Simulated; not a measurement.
## Unnamed-code run on Co₂Ge (Pnma, 12 atoms in the cell): self-consistent single point

Method: LDA (PW92), default PAW files made with PBE (plane waves; the unnamed code).

Input as run:

Unnamed-code input:
```yaml
crystal:
  lattice:
    - [4.988480, 0.000000, 0.000000]
    - [0.000000, 3.816330, 0.000000]
    - [0.000000, 0.000000, 7.144230]
  atoms:
    - { symbol: Co, position: [0.325760, 0.250000, 0.937500], spin: 3.0 }
    - { symbol: Co, position: [0.674240, 0.750000, 0.062500], spin: 3.0 }
    - { symbol: Co, position: [0.174240, 0.750000, 0.437500], spin: 3.0 }
    - { symbol: Co, position: [0.825760, 0.250000, 0.562500], spin: 3.0 }
    - { symbol: Co, position: [0.962470, 0.250000, 0.223560], spin: 3.0 }
    - { symbol: Co, position: [0.037530, 0.750000, 0.776440], spin: 3.0 }
    - { symbol: Co, position: [0.537530, 0.750000, 0.723560], spin: 3.0 }
    - { symbol: Co, position: [0.462470, 0.250000, 0.276440], spin: 3.0 }
    - { symbol: Ge, position: [0.296350, 0.250000, 0.605050] }
    - { symbol: Ge, position: [0.703650, 0.750000, 0.394950] }
    - { symbol: Ge, position: [0.203650, 0.750000, 0.105050] }
    - { symbol: Ge, position: [0.796350, 0.250000, 0.894950] }
basis:
  ecutwfc: 30.9 Ry
kpoints:
  mp_grid:
    grid: [6, 7, 4]
    shift: [0.5, 0.5, 0.5]
hamiltonian:
  xc: lda
  pseudopotentials:
    kind: paw
magnetization:
  spin_polarized: true
scf:
  occupations:
    method: cold
    width: 0.01 Ry
output:
  forces: true
  eigenvalues: true
  stress: true
```

Output (repeated stretches shortened):

```
WARN dft: RAYON_NUM_THREADS=1 ignored (pool sized by the plan → 1); use --threads N
Pseudopotentials: kind: paw
Pseudopotential: Co, paw, valence charge 17
Pseudopotential: Ge, paw, valence charge 14
Crystal: 12 atoms, lattice volume = 136.010 Å³
Basis set: ecut = 420.4159175005146 eV, 2667 PW (Γ)
Bands: 130, of which v1, the nominal top of the filled ones, is band 96 counted from 1 (95 counted from 0)
Symmetry: 8 space group operations
Space group: Pnma (ITA 62), of the structure as read, at distance tolerance 5.1e-5 Å
Magnetic group: BNS 62.441 (UNI 539), of the structure as read, at distance tolerance 5.1e-5 Å
k-points: 24 of 168
PAW frozen core: Co, regenerated for the run's functional, and the local potential with it
PAW frozen core: Ge, regenerated for the run's functional, and the local potential with it
Initial density: superposition of atomic densities (chi_scale 0.1, normalization cell)
Starting moments: Σ|m| = 24 μB on 8 of 12 sites
Initial wavefunctions: pseudopotential atomic-orbital guess
Eigensolver: davidson
Functional: x = slater, c = lda
SCF iter   1: F=—  HF=-57363.817630 eV  |F-HF|=—  |Δ(HF+E_count)|=         —  Δρ=2.59e-1 (↑2.59e-1 ↓1.67e-1)  dr2=7.79e0  dr2_m=5.57e1  M=7.220 μB ∫|m|=8.230 μB  β_m=0.30  ethr=3.10e-3  ⟨swp⟩=5.1  Hψ=20237  notcnv=0  defer=91
Mixer restart at iter 1: flushing history
all-band conjugate gradients solve this SCF's bands
preconditioner: auto → Kerker (q_TF=auto, 2.890 Å⁻¹)
spin=Collinear: Kerker preconditioning applied to the charge; magnetization (m = ρ↑ − ρ↓) channel mixes plain (no charge-response kernel on spin).
SCF iter   2: F=—  HF=-57359.819485 eV  |F-HF|=—  |Δ(HF+E_count)|=    4.00e0  Δρ=1.53e-1 (↑1.52e-1 ↓1.53e-1)  dr2=9.24e-1  dr2_m=2.87e1  M=6.965 μB ∫|m|=7.947 μB  β_m=0.61  ethr=3.10e-3  ⟨swp⟩=2.5  Hψ=9340  notcnv=0  defer=948
   [... lines left out ...]
SCF iter  20: F=—  HF=-57367.694825 eV  |F-HF|=—  |Δ(HF+E_count)|=   8.15e-8  S|Δr|=    0.00e0  Δρ=3.61e-5 (↑1.79e-5 ↓3.61e-5)  dr2=3.21e-6  dr2_m=1.06e-7  M=3.295 μB ∫|m|=3.844 μB  β_m=0.96  ethr=1.18e-9  ⟨swp⟩=1.0  Hψ=5267  notcnv=0  defer=973
SCF iter  21: F=—  HF=-57367.694825 eV  |F-HF|=—  |Δ(HF+E_count)|=   1.34e-7  S|Δr|=    0.00e0  Δρ=4.86e-6 (↑4.86e-6 ↓4.66e-6)  dr2=1.41e-8  dr2_m=1.41e-8  M=3.295 μB ∫|m|=3.844 μB  β_m=0.85  ethr=5.21e-11  ⟨swp⟩=8.2  Hψ=28001  notcnv=0
SCF iter  22: F=—  HF=-57367.694825 eV  |F-HF|=—  |Δ(HF+E_count)|=   7.17e-9  S|Δr|=    0.00e0  Δρ=8.77e-6 (↑7.70e-6 ↓8.77e-6)  dr2=3.02e-7  dr2_m=6.18e-10  M=3.295 μB ∫|m|=3.844 μB  β_m=0.71  ethr=7.33e-12  ⟨swp⟩=3.0  Hψ=15688  notcnv=0  recentre
SCF iter  23: F=-57367.694825 eV  HF=-57367.694825 eV  |F-HF|=9.80e-9  |Δ(HF+E_count)|=   1.20e-8  S|Δr|=    0.00e0  Δρ=1.90e-6 (↑1.90e-6 ↓1.77e-6)  dr2=1.02e-8  dr2_m=2.66e-10  M=3.295 μB ∫|m|=3.844 μB  ethr=7.33e-12  ⟨swp⟩=2.0  Hψ=15285  notcnv=0
SCF 1 converged in 23 iterations: F = -57367.694825 eV  dr2 = 1.02e-8
Stability not checked (fill_not_monotonic)
SCF converged after 23 iterations
Magnetization: 3.2951 μB (97.6476 up, 94.3524 down)
Absolute magnetization: 3.8444 μB (∫|ρ↑−ρ↓|, with the PAW one-centre terms)
Spin contamination: 0.0412 ħ² per cell (⟨S²⟩ above its minimum at these occupations)
Per-site moments (μB) at R_I (Å): [(0.34230278675779363, 0.9625487427745999), (0.3423027867577937, 0.9625487427745999), (0.3423027867577937, 0.9625487427746001), (0.34230278675779346, 0.9625487427746001), (0.5437213249432632, 0.9938967286426341), [...]
Free energy (F): -57367.694825 eV
Harris-Foulkes:  -57367.694825 eV  (|F-HF|=9.80e-9)
Internal energy: -57367.722832 eV  (E = F + TS)
E sigma→0 (E₀):  -57367.704161 eV
Entropy (-TS):   0.028008 eV (2.334 meV/atom)
Fermi energy:    18.051838 eV
Step filling:    the computed levels leave a gap of 0.0050 eV = 0.0 smearing widths
--- Per-component energies (eV) ---
  E_band       = -2040.883083
  E_kinetic    = 4106.057078
  E_local      = -30376.948644  (includes V_loc(G=0)·N_el)
  E_nonlocal   = 5401.055832
  E_hartree    = 12983.510323
  E_xc         = -1569.372415
  E_vxc        = -1907.780070  (∫ρ·V_xc dr)
  E_paw        = -19412.768564  (= ΣΔE_a)
  E_vpaw       = -5230.271385  (= ΣTr[D̂ρ^β])
  E_aug_tail   = 0.001402  (compensation charges beyond the density's cutoff)
  E_ewald      = -28510.237154
  E_core_change = 10.979310  (= ΣΔE_core)
  E_smearing   = 0.028008  (= −TS)
  E_closure    = 0.000000  (closes the sum)
  Σ components = -57367.694825   (vs F -57367.694825, Δ=0.00e0)
--- Forces (eV/Å), atoms counted from 1 ---
  atom   1  Co    -0.04437032     0.00000000    -0.11618632
  atom   2  Co     0.04437032     0.00000000     0.11618632
   [... lines left out ...]
--- Stress (GPa, compression-positive) ---
      -10.486678       0.000000       0.000000
        0.000000     -12.895074       0.000000
        0.000000       0.000000     -10.898571
  P = ⅓ Tr σ = -11.4268 GPa (-114.268 kbar)
  The stress holds the Pulay correction. Without it, at fixed plane waves, as pw.x and ABINIT print it: P = -11.6077 GPa
--- Band table (eV; the first three rows and the last of 48) ---
  k-point 0 ↑: bands = ["-76.1086", "-76.1072", "-76.0916", "-76.0915", "-75.9853", "-75.9841", "-75.9798", "-75.9797", "-39.9880", "-39.9801", "-39.8521", "-39.8503", "-39.8331", "-39.8020", "-39.7903", "-39.7864", "-39.7786", "-39.7675", [...]
  k-point 1 ↑: bands = ["-76.1082", "-76.1076", "-76.0915", "-76.0915", "-75.9849", "-75.9844", "-75.9798", "-75.9797", "-39.9858", "-39.9825", "-39.8520", "-39.8515", "-39.8256", "-39.8141", "-39.7866", "-39.7834", "-39.7769", "-39.7715", [...]
  k-point 2 ↑: bands = ["-76.1083", "-76.1071", "-76.0915", "-76.0915", "-75.9847", "-75.9838", "-75.9804", "-75.9803", "-39.9872", "-39.9810", "-39.8522", "-39.8507", "-39.8335", "-39.8090", "-39.7916", "-39.7907", "-39.7713", "-39.7681", [...]
  k-point 23 ↓: bands = ["-75.5831", "-75.5831", "-75.5831", "-75.5831", "-75.4743", "-75.4743", "-75.4701", "-75.4701", "-39.3848", "-39.3848", "-39.3785", "-39.3785", "-39.3326", "-39.3326", "-39.3298", "-39.3298", "-39.2925", "-39.2925", [...]
```

The run converged in 23 iterations.

The starting cell comes from a database of computed structures (which also holds hypothetical and non-ambient phases and stackings), without a prior relaxation at this level. The moments shrank to a small part of their start, a low-spin state that need not be the lowest. With a pressure of about -11 GPa the cell is away from its equilibrium volume at this level. The unnamed code's pressure includes its estimate of the finite-basis (Pulay) stress.

Cost on one core of a shared machine: roughly 2 min.
